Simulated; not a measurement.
**ScAl3: response to strain**

The parent structure is ScAl3 in the Cu3Au type structure (space group Pm-3m, No. 221; a = 4.107 Å; relaxed with 0.1 eV smearing). Axes: x, y, z lie along the cube axes.

Strains are applied to the cell and any free atomic positions relax; under biaxial strain the out-of-plane vector relaxes too.

The values are results of PBE (plane waves to 420 eV, PAW, no SOC), not measurements.

Notes on the quantities. energy relative to the base: free energy F.

```tsv
biaxial strain, plane normal [001], relaxed out of plane (%)	energy relative to the base (meV/atom)
0	0.0
0.6	0.8
1.2	3.0
1.8	?
2.4	11.6
3	17.8
```

### Question
Fit ΔE = Aε² + Bε³ (ε in %) to the rows shown and predict the withheld row.

### Answer
Least squares on the printed values gives A = 2.16 and B = -0.062 meV/atom (largest residual 0.0 meV/atom); this predicts 6.6 meV/atom, and the run gives 6.7 meV/atom, in agreement.

Whether these cells are dynamically stable was not tested. All final runs are without spin polarisation.

The program is an electronic-structure code.
